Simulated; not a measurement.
# By hand: formation energy of the neutral H_i + V_N in Si3N4 (P6₃/m)

We look at the formation energy of the neutral H_i + V_N in Si3N4 (P6₃/m). Reaction: 24 Si3N4 (P6₃/m) + 1/2 H2 (gas) → cell A + 1/2 N2 (gas).

A: a supercell of 168 sites of Si3N4 (P6₃/m) with one empty N site amid 3 Si; H off the lattice sites (1 Si at 1.48 Å); the closest two of these centres are 0.9 Å apart; spin state with PBE: run without spin.

The program with PAW potentials; structures come from PBE relaxations, nuclei static, no net charge. The program runs with its default PAW set. Other levels take these structures. The lattices are those relaxed with PBE, so at other levels the solids can be strained, which adds to the spread. Larger cells are relaxed from a start prepared with the learned potential CHGNet, on a coarser mesh till forces fall under 0.03 eV/Å, which some starts already meet. A dispersion term (D3(BJ), or D4 for r2SCAN) was computed beside these levels and is taken off wherever the name lacks it. The PAW files were made for PBE and serve at the other functionals too. Space groups of crystals are read within 0.01 Å. Mesh and cell size may move defect energies by 0.1 eV or more. The value holds for the reservoirs listed; other chemical potentials shift it.

Total energies of the cells in eV, at zero smearing width. They compare only within one column; the weights balance every element.

```
cell                atoms  weight        r2SCAN          RPBE
------------------  -----  ------  ------------  ------------
A: Si3N4:H_i + V_N    168      +1  -82794.87086  -82807.63851
Si3N4 (P6₃/m)         168      −1  -83169.49215  -83182.35320
N2 (gas)                2    +1/2    -769.61785    -771.50821
H2 (gas)                2    −1/2     -31.88989     -32.07150
```

r2SCAN: (-82794.87086) − (-83169.49215) + 1/2 × (-769.61785) − 1/2 × (-31.88989) = 5.757 eV.

RPBE: (-82807.63851) − (-83182.35320) + 1/2 × (-771.50821) − 1/2 × (-32.07150) = 4.996 eV.

What follows from the r2SCAN value: The value above is the N-rich limit, with N2 (gas) as reservoir. The host forms with -1.28 eV/atom at this level, so before it gives way to its other element Δμ(N) can go down to -1.28 × 7/4 = -2.24 eV (other compounds may narrow the range). The defect releases 1 N, so the N-poor limit is 5.76 + 1 × (-2.24) = 3.52 eV.
